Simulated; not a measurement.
WC: response to strain

Base system: WC (space group P-6m2, No. 187; a = 2.922 Å, c = 2.846 Å; relaxed with 0.1 eV smearing). Axes: x lies along a and z along c of the hexagonal cell.

Strains are applied to the cell and any free atomic positions relax; under biaxial strain the out-of-plane vector relaxes too.

All numbers come from Kohn–Sham DFT with the PBE functional, run with PAW and 420 eV plane waves, spin-orbit coupling left out.

Notes on the quantities. pressure: mean of the normal stresses, compression positive.

```json
[
 {"case": "base", "pressure": "0.0 GPa", "volume per atom": "10.53 Å³", "space group": "P-6m2 (No. 187)"},
 {"case": "biaxial strain −2.07 %, plane normal [001], relaxed out of plane", "pressure": "13.1 GPa", "volume per atom": "10.17 Å³", "space group": "P-6m2 (No. 187)"},
 {"case": "biaxial strain −1.50 %, plane normal [001], relaxed out of plane", "pressure": "9.2 GPa", "volume per atom": "10.27 Å³", "space group": "P-6m2 (No. 187)"},
 {"case": "biaxial strain +0.18 %, plane normal [001], relaxed out of plane", "pressure": "-1.0 GPa", "volume per atom": "10.56 Å³", "space group": "P-6m2 (No. 187)"},
 {"case": "biaxial strain +2.36 %, plane normal [001], relaxed out of plane", "pressure": "-12.2 GPa", "volume per atom": "10.94 Å³", "space group": "P-6m2 (No. 187)"},
 {"case": "isotropic strain −3.88 %", "pressure": "58.8 GPa", "volume per atom": "9.35 Å³", "space group": "P-6m2 (No. 187)"},
 {"case": "isotropic strain −3.67 %", "pressure": "54.8 GPa", "volume per atom": "9.41 Å³", "space group": "P-6m2 (No. 187)"},
 {"case": "isotropic strain −0.89 %", "pressure": "11.0 GPa", "volume per atom": "10.25 Å³", "space group": "P-6m2 (No. 187)"},
 {"case": "isotropic strain +1.75 %", "pressure": "-18.0 GPa", "volume per atom": "11.09 Å³", "space group": "P-6m2 (No. 187)"},
 {"case": "uniaxial strain ε_yy = −2.01 %", "pressure": "7.8 GPa", "volume per atom": "10.31 Å³", "space group": "Amm2 (No. 38)"}
]
```

Whether these cells are dynamically stable was not tested. All final runs are without spin polarisation.
